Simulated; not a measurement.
Spinel CdAl₂O₄, treated with LDA (plane waves, PAW).

Run with plane-wave cutoff 500 eV, 8×8×8 k mesh, Fermi–Dirac smearing 0.05 eV, scalar-relativistic PAW data made under PBE.

Cell (relaxed at this level):

Al₂CdO₄ is modelled in the cubic space group Fd-3m, origin choice 1 (No. 227), the spinel structure, Pearson symbol cF56. Conventional cell: a = 8.295 Å, b = 8.295 Å, c = 8.295 Å, α = 90.00°, β = 90.00°, γ = 90.00°. Al on 16c is coordinated by 6 O at 1.923 Å (octahedral). Cd on 8b is surrounded by 4 O at 2.081 Å (tetrahedral). O on 32e is coordinated by 3 Al at 1.923 Å and 1 Cd at 2.081 Å (tetrahedral). (Neighbours: up to the widest gap in distance over summed covalent radii, below 1.35, at either atom; cation-cation and far metal-metal contacts left out.)
(The calculation used a cell of 14 atoms; values per cell refer to that cell.)

**Question.** Predict the band gap.

**Answer.** 
band gap: 2.92 eV (on the SCF k mesh)

Spin–orbit coupling is not included.

Static lattice: no zero-point or thermal effects.

It cost around 90 core-seconds (rough) of CPU time.

The program is a first-principles code.
